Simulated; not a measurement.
Results of LDA (PAW) for MgO2H2 (P-3m1, No. 164).

Settings: plane-wave cutoff 500 eV, 18×18×8 k mesh (along the axes of the cell as run), Fermi–Dirac smearing 0.05 eV, scalar-relativistic PAW data made under PBE.

Cell (relaxed at this level):

```
CELL_PARAMETERS angstrom
      1.54953    -2.68387     0.00000
      1.54953     2.68387     0.00000
      0.00000     0.00000     4.44357
ATOMIC_POSITIONS crystal
  Mg 0.00000 0.00000 0.00000
  H  0.33333 0.66667 0.45222
  H  0.66667 0.33333 0.54778
  O  0.33333 0.66667 0.23244
  O  0.66667 0.33333 0.76756
```

Question: What does this level give for the band gap?

Answer: 
band gap: 4.66 eV (on the SCF k mesh)

Note: the volume lies 9 % below that of the published cell.

Computed values are for the static lattice.

The result took very roughly 60 core-seconds.

The program is a code for electronic structure.
